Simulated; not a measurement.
A junction of AlP and GaAs (wurtzite type) with the (0001) plane, the lattice of AlP, plain interfaces has a valence offset of +1.20 eV and a conduction offset of -0.34 eV (GaAs less AlP; cell of 6/6 layers).

Plane-wave PAW runs of the program at 420 eV without spin–orbit coupling: superlattices relaxed at PBE give the line-up of the potential, and HSE06 the edges of the strained bulks, on coarser meshes and at the points of PBE's edges. Conduction edges are the lowest valleys, and lattices are PBE's, which mostly lie over measured ones. Materials are held in the type named, stable or not. The (0001) plane is polar: the two interfaces of its superlattice differ and fields cross the layers, so its line-up is less certain than that of a non-polar plane such as (11-20).

The pair is picked from cases where an offset moves by 0.05 eV or more; larger jumps than 0.2 eV per 1 % of strain, or 0.6 eV, are left out as doubtful line-ups.

Question: How do they change on going to the (11-20) plane (cell of 7/7 layers)?

Answer: The valence offset moves by -0.12 eV to +1.08 eV, and the conduction offset moves by -0.41 eV to -0.75 eV.
